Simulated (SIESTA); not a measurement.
Worked example: self-consistent single point of SnTe (I4mm, 2 atoms in the cell) in SIESTA.

Level of theory: GGA PBEsol, numerical atomic orbitals DZP, PseudoDojo PBEsol standard norm-conserving potentials (rewritten from UPF to PSML) in SIESTA 5.4.2.

```
CELL_PARAMETERS angstrom
      0.00000     3.14420     3.14420
      3.14420     0.00000     3.14420
      3.14420     3.14420     0.00000
ATOMIC_POSITIONS crystal
  Sn 0.00795 0.00795 0.99205
  Te 0.50000 0.50000 0.50000
```

Reference input (self-consistent single point, DFT, GGA PBEsol, numerical atomic orbitals DZP, PseudoDojo PBEsol standard norm-conserving potentials (rewritten from UPF to PSML)): XC.functional = GGA; XC.authors = PBEsol; potentials = PseudoDojo PBEsol standard; PAO.BasisSize = DZP; PAO.EnergyShift = 0.01 Ry; MeshCutoff = 350 Ry; kgrid.MonkhorstPack = 3 3 3; OccupationFunction = FD; ElectronicTemperature = 10 meV; MaxSCFIterations = 150; SCF.Mixer.Method = Pulay; SCF.Mixer.Weight = 0.25. This run's input differs from it in these lines:

```diff
@@ -26,3 +26,3 @@
 PAO.EnergyShift              0.01 Ry
-MeshCutoff                   350 Ry
+MeshCutoff                   315 Ry
 %block kgrid.MonkhorstPack
```

The program printed (abridged):

```
        iscf     Eharris(eV)        E_KS(eV)     FreeEng(eV)     dDmax    Ef(eV) dHmax(eV)
   scf:    1    -4987.993571    -4985.490932    -4985.490932  0.567367 -2.974981  3.360074
   scf:    2    -4985.696791    -4985.597408    -4985.597408  0.056484 -2.839984  2.124090
   scf:    3    -4985.726989    -4985.671859    -4985.671859  0.101537 -3.194052  0.258604
   scf:    4    -4985.673013    -4985.672685    -4985.672685  0.005600 -3.329628  0.032192
   scf:    5    -4985.672549    -4985.672642    -4985.672642  0.005379 -3.295386  0.060637
   scf:    6    -4985.672778    -4985.672720    -4985.672720  0.003317 -3.334090  0.000421
   scf:    7    -4985.672720    -4985.672720    -4985.672720  0.000045 -3.334194  0.000203
SCF Convergence by DM+H criterion
max |DM_out - DM_in|         :     0.0000452399
max |H_out - H_in|      (eV) :     0.0002028071
SCF cycle converged after 7 iterations

Using DM_out to compute the final energy and forces

siesta: E_KS(eV) =            -4985.6727

siesta: E_KS - E_eggbox =     -4985.6727

siesta: Atomic forces (eV/Ang):
     1    0.000007    0.000007   -0.006063
     2   -0.000006   -0.000006    0.005950
   Tot    0.000000    0.000000   -0.000114
   Max    0.006063
   Res    0.003468    sqrt( Sum f_i^2 / 3N )
   Max    0.006063    constrained

Stress tensor Voigt[x,y,z,yz,xz,xy] (kbar):       -9.56       -9.56      -10.58       -0.52       -0.52       -0.52
(Free)E + p*V (eV/cell)    -4985.2886
Target enthalpy (eV/cell)    -4985.6727

siesta: Program's energy decomposition (eV):
siesta: FreeEng =     -4985.672720

   [... lines left out ...]
siesta: Cell volume =         62.167082 Ang**3
siesta:           9.89921518          9.73989950  kBar
   [... lines left out ...]
               5dxz    5dx2-y2
   2 15.662   1.573   0.153   1.031   1.030   1.031   0.183   0.183   0.183
              2.007   2.007   2.007   2.007   2.007   0.028   0.028   0.089

              0.028   0.089

mulliken: Qtot =       30.000

Mulliken Atomic Populations:
Atom #   charge [q] valence [e]  Species
     1    -0.337993   14.337993  Sn
     2     0.337993   15.662007  Te
 Total    -0.000000
```

The run converged in 7 iterations. Against the reference run the free energy goes down by 7.0 meV/atom, the pressure hardly changes (0.92 to 0.99 GPa), the largest force hardly changes (0.007 to 0.006 eV/Å) and the gap on the mesh stays at 1.581 eV. That is not the band gap of SnTe: the 3 × 3 × 3 mesh with Γ misses the L point, where the narrow gap lies. SIESTA rounds the real-space grid up, so the cutoff really used falls from 483 to 335 Ry (48 to 40 points a side), more than the input lines suggest.

The starting cell has typed, rounded lattice constants, without a prior relaxation at this level. Its lattice was rescaled by up to half a per cent. One atom was moved a little off its site on purpose. Spin-orbit coupling is off. Values carry the incompleteness of an atom-centred basis. The Mulliken charges depend strongly on that basis: their sign (Sn negative, Te positive) is not the real polarity of the bond, as Te is the more electronegative atom.
